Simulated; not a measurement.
Reference: ZnS (F-43m), PBE with spin-orbit coupling, rigid bands (plane waves, PAW); axes and stresses refer to this cell.

```xyz
2
Lattice="0.0000 2.6783 2.6783 2.6783 0.0000 2.6783 2.6783 2.6783 0.0000" Properties=species:S:1:pos:R:3 pbc="T T T"
Zn     0.0000     0.0000     0.0000
S      1.3391     1.3391     1.3391
```

The band gap comes out as 2.21 eV and the electron conductivity mass is 0.189 mₑ. The hole conductivity mass is 0.86 mₑ.

Change: uniaxial stress along [001] of -1 GPa (compression positive). What happens to band gap, electron conductivity mass, hole conductivity mass?

band gap moves little, to 2.16 eV; electron conductivity mass moves little, to 0.188 mₑ; hole conductivity mass shrinks to 0.78 mₑ.

Masses are for dilute carriers at 300 K, harmonic means over directions unless an axis is named. Stresses and pressures are the targets of the relaxation.  The structure type is held under load, also where the real crystal would transform.
